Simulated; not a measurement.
We look at the formation energy of LiC12 (Cmmm) from the elements. Reaction: Li (bcc) + 12 C (graphite) → LiC12 (Cmmm). The sign is products less reactants. The value is per atom of the solid.

LiC12 (Cmmm), 13 atoms in the cell; this is a hypothetical structure built by hand, with Li in rows 2.48 Å apart, not the known stage-2 LiC12 (P6/mmm), whose Li atoms lie farther apart, so the value doesn't tell whether real LiC12 is stable; k-point mesh 14×14×6 on the run's own vectors.
```yaml
crystal:
  lattice:
    - [0.00000, 0.00000, -2.48043]
    - [0.00000, 6.43229, 1.24021]
    - [6.89206, 0.00000, 0.00000]
  atoms:
    - { symbol: C, position: [0.01230, 0.88785, 0.73791] }
    - { symbol: C, position: [0.45657, 0.77638, 0.73937] }
    - { symbol: C, position: [0.68018, 0.22362, 0.73937] }
    - { symbol: C, position: [0.12445, 0.11215, 0.73791] }
    - { symbol: C, position: [0.34579, 0.55484, 0.74175] }
    - { symbol: C, position: [0.79096, 0.44516, 0.74175] }
    - { symbol: Li, position: [0.56838, 0.00000, 0.00000] }
    - { symbol: C, position: [0.01230, 0.88785, 0.26209] }
    - { symbol: C, position: [0.45657, 0.77638, 0.26063] }
    - { symbol: C, position: [0.68018, 0.22362, 0.26063] }
    - { symbol: C, position: [0.12445, 0.11215, 0.26209] }
    - { symbol: C, position: [0.34579, 0.55484, 0.25825] }
    - { symbol: C, position: [0.79096, 0.44516, 0.25825] }
```

Li (bcc, Im-3m), 1 atom in the cell, k-point mesh 24×24×24 on the run's own vectors. Conventional cell: a = 3.3221 Å, b = 3.3221 Å, c = 3.3221 Å, α = 90.00°, β = 90.00°, γ = 90.00°.

C (graphite, P6₃/mmc), 4 atoms in the cell, k-point mesh 18×18×6 on the run's own vectors. Conventional cell: a = 2.465 Å, b = 2.465 Å, c = 6.742 Å, α = 90.00°, β = 90.00°, γ = 120.00°.

Computed with an electronic-structure code (plane waves, PAW), the program's default PAW set, cutoff 420 eV, 500 eV for r2SCAN. The structures are at rest with PBE+D3(BJ); other levels are single points on them. Neutral cells; Fermi-Dirac smearing of at most 0.10 eV in the solids, energies taken to zero width. The lattices are those relaxed with PBE+D3(BJ), so at other levels the solids can be strained, which adds to the spread. A dispersion term (D3(BJ), or D4 for r2SCAN) was computed beside these levels and is taken off wherever the name lacks it. Static lattices, no vibrational contributions. Cells are local rest points, mostly with their start's symmetry.

Q: Give the value at the level r2SCAN+D4.

A: 0.01 eV/atom, for Li (bcc) + 12 C (graphite) → LiC12 (Cmmm).

Q: List the value at the remaining levels and say how far they part.

A: 
```csv
Level,value (eV/atom),less r2SCAN+D4
PBE,0.01,0.00
PBE+D3(BJ),0.02,0.01
```

The levels span only 0.01 eV/atom, too little to tell them apart.

The program is a code for electronic structure.
